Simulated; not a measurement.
**AlN, element substitutions**

Start from AlN in the wurtzite structure (space group P6_3mc, No. 186; a = 3.114 Å, c = 4.984 Å).

Each row replaces one element on all its sites; cell and atoms are relaxed. Neither product stays wurtzite: with P the crystal relaxes to separate buckled layers (a = 2.70 Å, c = 10.23 Å) in which each atom has three P–N bonds, and with Na to a flat hexagonal structure (P6_3/mmc), run as a ferromagnet with 4 μB per cell.

Levels (PAW): PBEsol (420 eV, no spin-orbit coupling); r2SCAN (500 eV, without spin-orbit coupling).

Band gaps by level, all at the geometries relaxed with PBEsol:

| case | PBEsol | r2SCAN |
|---|---|---|
| base | 4.09 eV | 4.82 eV |
| Al → P | 1.57 eV | ___ |
| Al → Na | zero | zero |

Problem. Fill in the withheld entries from the trend.

Solution. 
- Al → P, r2SCAN: 1.96 eV

Magnetic state unchecked against other starts. The other levels were not relaxed again; they use the same geometry. Swap products start from the parent's structure and symmetry; they can be hypothetical, and stability was not tested.
